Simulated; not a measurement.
Effect of V on a Nb site on NbSi2

Take an 18-atom supercell of NbSi2 (space group P6_222, No. 180; a = 4.767 Å, c = 6.576 Å) at its relaxed geometry as the base.

Now apply this change: a neutral V on a Nb site, atoms relaxed at fixed cell, starting from a slightly rattled geometry.

Method: PBEsol, no SOC. Γ-centred 4×7×5 mesh, Fermi–Dirac width 0.05 eV.

| quantity | base | changed | shift |
|---|---|---|---|
| pressure | 0.0 GPa | -3.7 GPa | -3.7 GPa |
| total moment of the cell | – | 0.0 μB | – |
| largest displacement of a host atom from its site in the perfect cell | – | 0.06 Å | – |
| mean distance from the defect site to its nearest host atoms | 4.92 bohr | 4.82 bohr | -0.10 bohr |

The magnetic state is the one reached from the starting moments; the real material's order can differ, and small cells can't hold many antiferromagnetic ones. The cell is small, so the values are those of an ordered compound at a high defect concentration; dilute-limit values will differ. Seeded moments were not kept for V on a Nb site. Spin-polarised in the final run: V on a Nb site; the other runs are not. The defect cell is spin-polarised and ends with 0.0 μB.
